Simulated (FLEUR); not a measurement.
**How far to go with the basis cutoff: AlN (R3m, 2 atoms in the cell)**

```
AlN
1.0
    0.00000     2.20095     2.20095
    2.20095     0.00000     2.20095
    2.20095     2.20095     0.00000
Al N
1 1
Direct
  0.00656   0.00656   0.00656
  0.25000   0.25000   0.25000
```

Method of the run: PBEsol, all-electron FLAPW (FLEUR), scalar-relativistic valence run with FLEUR.

Base settings: Kmax = 4.7 1/bohr; GmaxXC = 18.8 1/bohr; xcFunctional = PBEs; jspins = 1; l_soc = F; mode = hist; fermiSmearingEnergy = 0.00183747 Htr; mesh (inpgen div1-3) = 4 4 4; inpgen gamma flag = true; Gmax = 18.8 1/bohr.

Moved along: Gmax, GmaxXC.

The second cell is the first with its lattice scaled by 0.98.

The mesh stays at the base's, so the ladder's end is converged at best in this setting alone.

Only quantities that move along the ladder and can be compared are tabulated; the gap is left out on so coarse a mesh.

Core times come from one kind of shared machine, to one figure; runs under 30 s give none.

The starting cell has typed, rounded lattice constants, without a prior relaxation at this level. Its lattice was rescaled by up to half a per cent. One atom was moved a little off its site on purpose. Values depend on the basis (sphere radii, cutoffs, local orbitals), which need not be converged.

Steps (Kmax): 2.78 1/bohr; 2.97 1/bohr; 3.15 1/bohr; 3.32 1/bohr; 3.49 1/bohr; 3.64 1/bohr; 3.93 1/bohr; 4.2 1/bohr; 4.46 1/bohr; 4.7 1/bohr; 4.93 1/bohr; 5.15 1/bohr; 5.46 1/bohr; 5.76 1/bohr; 6.22 1/bohr.

### Question
What is the coarsest Kmax that holds the energy of the compressed cell less the first within 1 meV/atom of the last step, with all finer ones?

### Answer
4.93 1/bohr, at about 0.4 of the last step's time; the step before is off by 1.5 meV/atom.

### Question
What is the coarsest Kmax that holds the forces within 0.005 eV/Å of the last step, with all finer ones?

### Answer
4.46 1/bohr, at about 0.4 of the last step's time; the step before is off by 0.006 eV/Å.

### Question
What is the coarsest Kmax that holds the free energy within 2 meV/atom of the last step, with all finer ones?

### Answer
5.46 1/bohr; the step before is off by 5.1 meV/atom.

| Kmax | free energy less the last step's (meV/atom) | energy of the compressed cell less the first (meV/atom) | largest difference of a force vector from the last step's (eV/Å) | core time / last (rough) |
|---|---|---|---|---|
| 2.78 1/bohr | 2567.82 | 25.91 | 0.024 | – |
| 2.97 1/bohr | 1863.51 | -108.73 | 0.093 | – |
| 3.15 1/bohr | 1195.29 | -20.05 | 0.102 | – |
| 3.32 1/bohr | 764.25 | 75.79 | 0.074 | – |
| 3.49 1/bohr | 498.32 | 21.88 | 0.047 | – |
| 3.64 1/bohr | 315.36 | 24.83 | 0.026 | – |
| 3.93 1/bohr | 151.84 | 20.34 | 0.012 | – |
| 4.2 1/bohr | 74.65 | 12.87 | 0.006 | – |
| 4.46 1/bohr | 36.71 | 17.84 | 0.003 | 0.4 |
| 4.7 1/bohr | 17.89 | 17.38 | 0.002 | – |
| 4.93 1/bohr | 9.50 | 16.03 | 0.002 | 0.4 |
| 5.15 1/bohr | 5.07 | 16.00 | 0.001 | 0.4 |
| 5.46 1/bohr | 1.85 | 16.15 | 0.001 | 0.6 |
| 5.76 1/bohr | 0.67 | 15.92 | 0.000 | 0.7 |
| 6.22 1/bohr | 0.00 | 15.87 | 0.000 | 1 |

The energy difference between the two cells stays within 1 meV/atom of the last step's from 4.93 1/bohr on, the total only from 5.76 1/bohr on: much of the error is common to both cells and cancels.
